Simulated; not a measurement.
Functionals compared on the (221) surface of silicon in its 1x1 cell, relaxed from an ideal cut (the real face may reconstruct), outermost plane spacing 0.46 Å in the ideal cut, in the program (plane waves, PAW). The structure was relaxed with PBE; the other rows are single points on it, each with its references at the same level. Cutoff 420 eV (500 eV for r2SCAN).

Model: 26-atom slab, 11.4 Å thick at the start, 7x3x1 mesh, Fermi-Dirac 0.025 eV, dipole correction, all atoms relaxed; held to the start's symmetry, so lower structures may exist; no spin (no spin-polarised run to compare, though such a face may carry moments), no spin-orbit, no U. The slab shows no gap on its mesh. The ionisation potential is counted from the valence band edge of bulk silicon, lined up with the slab. It comes out below the work function, so the Fermi level lies under that edge, which can't hold in a thick undoped crystal: the slab is too thin for the two columns to be compared closely. These notes are the PBE run's.

| functional | surface energy (J/m²) | work function of the top face (eV) | ionisation potential (eV) | rough cost of the single point |
|---|---|---|---|---|
| PBE | 1.54 | 5.02 | 4.88 | – |
| LDA | 1.67 | 5.18 | 5.00 | about 70 core-seconds (a rough figure) |
| PBEsol | 1.61 | 5.05 | 4.87 | very roughly 80 core-seconds |
| RPBE | 1.46 | 4.96 | 4.84 | about 80 core-seconds (a rough figure) |
| r2SCAN | 1.75 | 5.18 | 5.11 | about 2.7 core-minutes (a rough figure) |

The program is a code for electronic structure.
